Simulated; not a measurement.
A zigzag WSe2 nanoribbon, N = 4, bare edges, stretched and compressed along its axis from its relaxed period of 3.273 Å, atoms relaxed at each length.

Level of theory: PBE (plane waves to 420 eV, PAW). Mesh 1×1×20. Collinear spin, started with opposed moments, and moments remain except at -3.0 %, where they vanish. One-dimensional cell, images about 11 Å apart. A hypothetical model, cut from the flat sheet. Symmetry and one short period hold its shape; lower forms weren't sought. Values not marked SOC lack spin–orbit coupling. Fermi–Dirac width 0.05 eV. The two edges differ, and the field of the images 11 Å away isn't corrected. Buckling under compression is shut out by symmetry and the short period. Energies are free energies at a Fermi–Dirac width of 0.05 eV, from the unstrained cell.

```csv
strain (%),energy (meV a period),axial force (nN)
-3.0,+127,-4.40
-1.5,+30,-2.01
0.0,0,0.00
+1.5,+27,+1.67
+3.0,+87,+1.55
+6.0,+256,+3.81
```

The slope of the force at zero strain is 120 nN. The small drop in force from +1.5 to +3.0 % wasn't checked on a denser k-mesh and may be an artefact of the mesh.
